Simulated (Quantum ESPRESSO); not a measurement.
## Worked example: self-consistent single point of C (Fd-3m, 2 atoms in the cell) in Quantum ESPRESSO

Method: PBE, SSSP 1.1.2 efficiency (PBE) pseudopotentials (plane waves; Quantum ESPRESSO 7.5).

Input:

```fortran
&CONTROL
   calculation = 'scf',
   prefix = 'pwscf',
   outdir = './tmp',
   pseudo_dir = './',
   tprnfor = .true.,
   tstress = .true.,
/
&SYSTEM
   ibrav = 2,
   celldm(1) = 6.646748816,
   nat = 2,
   ntyp = 1,
   ecutwfc = 45,
   ecutrho = 360,
   occupations = 'fixed',
   nbnd = 10,
/
&ELECTRONS
   conv_thr = 1.0d-10,
/
ATOMIC_SPECIES
C     12.0110  C.pbe-n-kjpaw_psl.1.0.0.UPF
ATOMIC_POSITIONS {angstrom}
C    -1.758654000    1.758654000    1.758654000
C    -2.637981000    2.637981000    2.637981000
K_POINTS {automatic}
16 16 16  0 0 0
```

Output (repeated stretches shortened):

```
     file C.pbe-n-kjpaw_psl.1.0.0.UPF: wavefunction(s)  2S 2P renormalized
     G-vector sticks info
     --------------------
     sticks:   dense  smooth     PW     G-vecs:    dense   smooth      PW
     Sum         547     271     91                 8393     2975     609

     bravais-lattice index     =            2
     lattice parameter (alat)  =       6.6467  a.u.
     unit-cell volume          =      73.4121 (a.u.)^3
     number of atoms/cell      =            2
     number of atomic types    =            1
     number of electrons       =         8.00
     number of Kohn-Sham states=           10
     kinetic-energy cutoff     =      45.0000  Ry
     charge density cutoff     =     360.0000  Ry
     scf convergence threshold =      1.0E-10
     mixing beta               =       0.7000
     number of iterations used =            8  plain     mixing
     Exchange-correlation= SLA  PW   PBX  PBC
                           (   1   4   3   4   0   0   0)

     crystal axes: (cart. coord. in units of alat)
               a(1) = (  -0.500000   0.000000   0.500000 )
               a(2) = (   0.000000   0.500000   0.500000 )
               a(3) = (  -0.500000   0.500000   0.000000 )

     reciprocal axes: (cart. coord. in units 2 pi/alat)
               b(1) = ( -1.000000 -1.000000  1.000000 )
               b(2) = (  1.000000  1.000000  1.000000 )
               b(3) = ( -1.000000  1.000000 -1.000000 )

     ./C.pbe-n-kjpaw_psl.1.0.0.UPF
     Pseudo is Projector augmented-wave + core cor, Zval =  4.0
     Shape of augmentation charge: PSQ
     Using radial grid of 1073 points,  4 beta functions with:
     Q(r) pseudized with 0 coefficients

     atomic species   valence    mass     pseudopotential
     C                 4.00    12.01100     C ( 1.00)

     48 Sym. Ops., with inversion, found (24 have fractional translation)

   Cartesian axes

     site n.     atom                  positions (alat units)
         1        C      tau(   1) = (  -0.5000000   0.5000000   0.5000000  )
         2        C      tau(   2) = (  -0.7500000   0.7500000   0.7500000  )

     number of k points=   145

     Number of k-points >= 100: set verbosity='high' to print them.

     Dense  grid:     8393 G-vectors     FFT dimensions: (  32,  32,  32)

     Smooth grid:     2975 G-vectors     FFT dimensions: (  24,  24,  24)

     Initial potential from superposition of free atoms

     starting charge       7.9999, renormalised to       8.0000

     Self-consistent Calculation

     iteration #  1     ecut=    45.00 Ry     beta= 0.70
     Davidson diagonalization with overlap
     ethr =  1.00E-02,  avg # of iterations =  4.2

     total energy              =     -36.85515553 Ry
     estimated scf accuracy    <       0.12843096 Ry

     iteration #  2     ecut=    45.00 Ry     beta= 0.70
     Davidson diagonalization with overlap
     ethr =  1.61E-03,  avg # of iterations =  1.0

     total energy              =     -36.86421164 Ry
     estimated scf accuracy    <       0.00242230 Ry

     iteration #  3     ecut=    45.00 Ry     beta= 0.70
     Davidson diagonalization with overlap
     ethr =  3.03E-05,  avg # of iterations =  3.1

     total energy              =     -36.86444425 Ry
     estimated scf accuracy    <       0.00006886 Ry

     iteration #  4     ecut=    45.00 Ry     beta= 0.70
     Davidson diagonalization with overlap
     ethr =  8.61E-07,  avg # of iterations =  2.0

     total energy              =     -36.86444751 Ry
     estimated scf accuracy    <       0.00000007 Ry

     iteration #  5     ecut=    45.00 Ry     beta= 0.70
     Davidson diagonalization with overlap
     ethr =  8.16E-10,  avg # of iterations =  2.2

     total energy              =     -36.86444759 Ry
     estimated scf accuracy    <          5.2E-09 Ry

     iteration #  6     ecut=    45.00 Ry     beta= 0.70
     Davidson diagonalization with overlap
     ethr =  6.49E-11,  avg # of iterations =  2.0

     End of self-consistent calculation

     Number of k-points >= 100: set verbosity='high' to print the bands.

     highest occupied, lowest unoccupied level (ev):    14.1225   18.3641

!    total energy              =     -36.86444759 Ry
     estimated scf accuracy    <          3.4E-11 Ry

     The total energy is the sum of the following terms:
     one-electron contribution =       8.94741712 Ry
     hartree contribution      =       1.89740796 Ry
     xc contribution           =      -9.44785739 Ry
     ewald contribution        =     -25.93411338 Ry
     one-center paw contrib.   =     -12.32730190 Ry

     convergence has been achieved in   6 iterations

     Forces acting on atoms (cartesian axes, Ry/au):

     atom    1 type  1   force =     0.00000000    0.00000000    0.00000000
     atom    2 type  1   force =     0.00000000    0.00000000    0.00000000

     Total force =     0.000000     Total SCF correction =     0.000000

          total   stress  (Ry/bohr**3)                   (kbar)     P=      220.50
   0.00149892  -0.00000000   0.00000000          220.50       -0.00        0.00
  -0.00000000   0.00149892  -0.00000000           -0.00      220.50       -0.00
   0.00000000  -0.00000000   0.00149892            0.00       -0.00      220.50

   JOB DONE.
```

The run converged in 6 iterations.

The starting cell comes from a database of computed structures (which also holds hypothetical and non-ambient phases and stackings), without a prior relaxation at this level. Its lattice was rescaled by a random factor within 2.5 % of one. With a pressure of about 22 GPa the cell is away from its equilibrium volume at this level.
